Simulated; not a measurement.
A 64-atom cell of Sb on the Si site + C on the Si site in silicon, charge +1, off equilibrium (a step of a relaxation). The numbers are results of PBE, PAW (plane waves to 420 eV), not measurements. 2×2×2 shifted k-points, no spin polarisation. The relaxation began from host sites, with small random moves.

```
64
Lattice="10.940 0.000 0.000 0.000 10.940 0.000 0.000 0.000 10.940" Properties=species:S:1:pos:R:3 pbc="T T T"
Sb     0.162     0.121     0.133
Si     0.198     2.626     2.620
C      1.472     1.487     1.473
Si     1.405     4.065     4.068
Si     2.621     0.215     2.621
Si     2.622     2.634     0.201
Si     4.069     1.413     4.071
Si     4.070     4.069     1.410
Si    -0.006    -0.004     5.465
Si     0.010     2.771     8.174
Si     1.362     1.367     6.826
Si     1.360     4.035     9.655
Si     2.769     0.009     8.162
Si     2.744     2.748     5.485
Si     4.030     1.359     9.656
Si     4.104     4.102     6.855
Si    -0.001     5.464    -0.003
Si     0.013     8.165     2.775
Si     1.365     6.829     1.364
Si     1.361     9.657     4.029
Si     2.747     5.484     2.749
Si     2.769     8.170     0.003
Si     4.110     6.850     4.107
Si     4.031     9.656     1.360
Si     0.006     5.426     5.428
Si    -0.031     8.173     8.174
Si     1.378     6.811     6.807
Si     1.481     9.476     9.463
Si     2.729     5.425     8.247
Si     2.731     8.247     5.423
Si     4.115     6.808     9.572
Si     4.112     9.569     6.809
Si     5.466    -0.003     0.002
Si     5.484     2.745     2.748
Si     6.828     1.363     1.371
Si     6.848     4.103     4.107
Si     8.169     0.004     2.775
Si     8.162     2.779     0.022
Si     9.651     1.360     4.033
Si     9.658     4.032     1.359
Si     5.429     0.008     5.431
Si     5.429     2.730     8.252
Si     6.815     1.372     6.823
Si     6.809     4.117     9.575
Si     8.194    -0.028     8.200
Si     8.243     2.728     5.431
Si     9.498     1.494     9.520
Si     9.568     4.116     6.816
Si     5.432     5.432     0.011
Si     5.428     8.248     2.731
Si     6.821     6.816     1.376
Si     6.812     9.568     4.119
Si     8.248     5.419     2.729
Si     8.194     8.184    -0.025
Si     9.568     6.806     4.113
Si     9.505     9.491     1.484
Si     5.470     5.470     5.476
Si     5.458     8.191     8.193
Si     6.833     6.833     6.837
Si     6.814     9.560     9.573
Si     8.191     5.460     8.198
Si     8.192     8.187     5.460
Si     9.568     6.810     9.565
Si     9.566     9.560     6.814
```

Question: Which atoms (counted from 1) feel the largest forces, and how much energy is released by the end of this relaxation?

Answer: 
```json
[
 {"atom": "Si6", "Fx": "-0.44", "Fy": "-0.55", "Fz": "0.25", "size (eV/Å)": "0.75"},
 {"atom": "Si2", "Fx": "0.25", "Fy": "-0.52", "Fz": "-0.44", "size (eV/Å)": "0.73"},
 {"atom": "Si5", "Fx": "-0.45", "Fy": "0.19", "Fz": "-0.46", "size (eV/Å)": "0.67"},
 {"atom": "Sb1", "Fx": "0.02", "Fy": "0.27", "Fz": "0.17", "size (eV/Å)": "0.32"}
]
```
Relaxation lowers the energy by 0.095 eV.
